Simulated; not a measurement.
The starting structures come from a database of crystals and need not be the phases stable at ambient conditions.

 Where the default PAW files enter, the runs use the earlier of the program's two default sets.

Crystal: Ba(CdP)2 (P-3m1, not sure to be the ambient phase, 5 atoms a cell, 26.0 Å³ an atom); both levels run on this one cell.

Complex bands along the normal of (001) by the program (plane waves, PAW, no spin-orbit coupling). r2SCAN gives a gap of 1.09 eV and a slowest mid-gap decay of 0.102 1/Å.

What does PBE give on the same cell, and what does that do to the current through 2 nm?

Gap 0.74 eV, κ = 0.072 1/Å. The mid-gap transmission through 2 nm changes by exp(2 × 20 × (0.102 − 0.072)) = a factor of 3.3 against r2SCAN.

The program is a first-principles code.
